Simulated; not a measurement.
wurtzite GaP, (0001) cell, strained to GaP -3.0% (GaP held in this type, which need not be the stable form; held in plane at the lattice of GaP strained by -3 %): strain -3.00 and -3.00 % in plane, +1.14 % along the normal after relaxing.

```yaml
crystal:
  lattice:
    - [3.76515, 0.00000, 0.00000]
    - [-1.88257, 3.26071, 0.00000]
    - [0.00000, 0.00000, 6.46838]
  atoms:
    - { symbol: Ga, position: [0.33333, 0.66667, 0.00397] }
    - { symbol: P, position: [0.33333, 0.66667, 0.37203] }
    - { symbol: Ga, position: [0.66667, 0.33333, 0.50397] }
    - { symbol: P, position: [0.66667, 0.33333, 0.87203] }
```

Methods: PBE (plane waves to 420 eV, PAW); HSE06 (plane waves to 420 eV, PAW); HSE06 with spin-orbit coupling (plane waves to 420 eV, PAW). Geometries and values that name no level are of the first. Values not marked SOC have no spin–orbit coupling; PBE gaps are too small against experiment. Its k-point mesh 6×6×3, Fermi–Dirac width 0.01 eV. HSE06 ran on meshes of its own (6×6×3); its edges and gaps are taken over the mesh and over extra points off it, mostly where PBE has its edges.

All levels ran on one geometry.

```tsv
level	mesh	gap (eV)	valence edge over the mean potential (eV)	conduction edge (eV)
HSE06	6×6×3	1.95	3.61	5.56
HSE06+SOC	6×6×3	1.92	3.64	5.56
```
